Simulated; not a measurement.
# Worked sum: formation energy of SrFeO3 (cubic perovskite, Pm-3m) from the elements

Subject: the formation energy of SrFeO3 (cubic perovskite, Pm-3m) from the elements. Reaction: Fe (bcc) + Sr (fcc) + 3/2 O2 (gas) → SrFeO3 (cubic perovskite). A negative value means that the right-hand side lies lower. The value is per atom of the solid.

SrFeO3 (cubic perovskite, Pm-3m), 5 atoms in the cell; spin state with PBE: net moment 3.5 μB a cell. Conventional cell: a = b = c = 3.8422 Å, α = β = γ = 90.00°.

Fe (bcc, Im-3m), 1 atom in the cell; spin state with PBE: net moment 2.2 μB a cell.

Setting: static, neutral cells (PAW) whose structures rest at the PBE level. The program runs with its default PAW set. Other levels take these structures. The lattices are those relaxed with PBE, so at other levels the solids can be strained. A dispersion term (D3(BJ), or D4 for r2SCAN) was computed beside these levels and is taken off wherever the name lacks it. The PAW files were made for PBE and serve at the other functionals too. Space groups of crystals are read within 0.01 Å. No Hubbard U is applied. Spin states are those reached from the starting moments, not proven ground states. Where moments are parallel, another order may lie lower. The state moves with the level: SrFeO3 (cubic perovskite) has a net moment of 3.9 μB with r2SCAN and 3.5 μB with PBE; Fe (bcc) has a net moment of 2.6 μB with r2SCAN and 2.2 μB with PBE.

Total energies of the cells in eV, at zero smearing width. They compare only within one column; the weights balance every element.

| cell | atoms | weight | r2SCAN |
|---|---|---|---|
| SrFeO3 (cubic perovskite) | 5 | +1 | -9750.36149 |
| Fe (bcc) | 1 | −1 | -4485.88384 |
| Sr (fcc) | 1 | −1 | -3555.11296 |
| O2 (gas) | 2 | −3/2 | -1131.96020 |

r2SCAN: (-9750.36149) − (-4485.88384) − (-3555.11296) − 3/2 × (-1131.96020) = -11.424 eV; dividing by 5 atoms gives -2.28 eV/atom.

What follows from the r2SCAN value: A formula unit of SrFeO3 has 5 atoms, so it forms with -11.424 eV, or -1102.3 kJ/mol at 96.485 kJ/mol per eV.
